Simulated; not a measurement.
The parent structure is SiC in the zinc blende structure (space group F-43m, No. 216; a = 4.3798 Å). Axes: x, y, z lie along the cube axes.

Calculations: PBE/PAW, spin-orbit coupling left out.

For the base:

| Item | Value |
|---|---|
| Valence-band top at Γ | 0.00, 0.00, 0.00 eV |

Now apply this change: uniaxial stress, 2 GPa tension along x, with the cell and atoms free to relax against it.

### Question
What does the calculation give for the energy relative to the base and valence-band top at Γ after the change?

### Answer
The energy grows by 0.4 meV/atom; the valence-band top at Γ (three highest levels, from the VBM) becomes 0.00, 0.00, -0.05 eV (base: 0.00, 0.00, 0.00 eV).

The levels and masses belong to the bands next to the band gap. Load acts through the strain it causes; cell and atoms are relaxed under it. Stability under load was not tested beyond the relaxation.
